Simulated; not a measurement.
Results of HSE06 (plane waves, PAW) for CrBr3 (model structure, from the ReO3 type, Pm-3m, No. 221).

Settings: plane-wave cutoff 460 eV, 6×6×6 k mesh, Fermi–Dirac smearing 0.05 eV, spin-polarised with parallel moments, scalar-relativistic PAW data made under PBE.

Cell (relaxed with PBEsol):

```
CELL_PARAMETERS angstrom
      4.97900     0.00000     0.00000
      0.00000     4.97900     0.00000
      0.00000     0.00000     4.97900
ATOMIC_POSITIONS crystal
  Cr 0.00000 0.00000 0.00000
  Br 0.50000 0.00000 0.00000
  Br 0.00000 0.00000 0.50000
  Br 0.00000 0.50000 0.00000
```
Starting moments (μB, in the order of the record's atoms Cr Br Br Br): 3.0 0.0 0.0 0.0.

Question: What does this level give for the magnetic moment (largest site, within a sphere)?

Answer: 
* **magnetic moment (largest site, within a sphere)**: 2.84 μB

Note: the magnetic order was assumed, not searched for or taken from measurement; the cell keeps the symmetry of its start, so it can be a saddle point; cell and atoms aren't relaxed at this level (pressure 1.3 GPa).

Moments are spin moments.

The computed numbers hold no vibrational or temperature effects.

A model structure was made by putting elements into a prototype or built by hand; it is no filed structure, need not be a known phase, and can be a saddle point held by its symmetry.
